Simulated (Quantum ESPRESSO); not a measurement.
**Variants of one calculation on MgH₂ (P4_2/mnm, 6 atoms in the cell)**

```xyz
6
Lattice="4.4767 0.0000 0.0000 0.0000 4.4767 0.0000 0.0000 0.0000 2.9925" Properties=species:S:1:pos:R:3 pbc="T T T"
Mg     2.2383     2.2383     1.4963
Mg     0.0000     0.0000     0.0000
H      3.1139     3.1139     0.0000
H      1.3628     1.3628     0.0000
H      3.6012     0.8755     1.4963
H      0.8755     3.6012     1.4963
```

Base run A: LDA (PZ), GBRV 1.5 ultrasoft (LDA) pseudopotentials (Quantum ESPRESSO 7.5), self-consistent single point.

Its settings: ecutwfc = 40 Ry; ecutrho = 200 Ry; occupations = smearing; smearing = gaussian; degauss = 0.000734986 Ry; potentials = {Mg: mg_lda_v1.4.uspp.F.UPF, H: h_lda_v1.4.uspp.F.UPF}; K_POINTS = automatic 8 8 11 0 0 0; conv_thr = 1e-10 Ry.

The starting cell comes from a database of computed structures (which also holds hypothetical and non-ambient phases and stackings), without a prior relaxation at this level.

ΔF is the free energy per atom less that of run A. A dash stands where there is no value to compare (another energy zero or no entropy term, no result, no spin, no clean gap, or a mesh too coarse for one). Absolute energies have different zeros for different potentials, functionals, Hubbard and dispersion terms and are not compared across them.

Runs:
- B: pseudopotentials: {Mg: mg_lda_v1.4.uspp.F.UPF, H: h_lda_v1.4.uspp.F.UPF} → {Mg: mg_pbe_v1.4.uspp.F.UPF, H: h_pbe_v1.4.uspp.F.UPF}; input_dft: default → rvv10 [rVV10]
- C: nosym: default → true
- D: nbnd: default → 14
- E: ecutwfc: 40 Ry → 70 Ry; ecutrho: 200 Ry → 350 Ry
- F: 2 x 2 x 1 supercell at the zone centre alone; K_POINTS: automatic 8 8 11 0 0 0 → automatic 1 1 1 0 0 0
- G: conv_thr: 1e-10 Ry → 7.3e-08 Ry
- H: tqr: default → true
- I: conv_thr: 1e-10 Ry → 1e-05 Ry
- J: ecutwfc: 40 Ry → 110 Ry; ecutrho: 200 Ry → 660 Ry; pseudopotentials: {Mg: mg_lda_v1.4.uspp.F.UPF, H: h_lda_v1.4.uspp.F.UPF} → {Mg: Mg.pz-spn-rrkjus_psl.1.0.0.UPF, H: H.pz-rrkjus_psl.1.0.0.UPF}
- K: mixing_ndim: default → 2

```csv
run,ΔF (meV/atom),pressure (GPa),largest force (eV/Å),gap on the mesh (eV),k-points,valence electrons
A,0.00,-1.41,0.002,3.504,90,24
B,–,0.74,0.014,3.998,90,24
C,-0.02,-1.41,0.002,3.504,354,24
D,0.00,-1.41,0.002,3.504,90,24
E,-1.80,-1.47,0.002,3.503,90,24
F,-768.3,-8.94,0.187,4.992,1,96
G,0.00,-1.51,0.002,3.504,90,24
H,-0.11,-6.02,0.008,3.504,90,24
I,0.00,-2.10,0.001,3.502,90,24
J,–,-1.38,0.003,3.501,90,24
K,0.00,-1.41,0.002,3.504,90,24
```

Run F against A: The free energy goes down by 768 meV/atom, the pressure goes from -1.41 to -8.94 GPa, the largest force goes from 0.002 to 0.187 eV/Å and the gap on the mesh goes from 3.504 to 4.992 eV. These shifts are sampling errors: the zone centre alone is far too coarse for this supercell, above all along its short axis, which isn't doubled.

Run E against A: The free energy falls by 1.8 meV/atom, the pressure hardly changes (-1.41 to -1.47 GPa), the largest force stays at 0.002 eV/Å and the gap on the mesh hardly changes (3.504 to 3.503 eV).

Run B against A: The pressure goes from -1.41 to 0.74 GPa, the largest force goes from 0.002 to 0.014 eV/Å and the gap on the mesh goes from 3.504 to 3.998 eV.
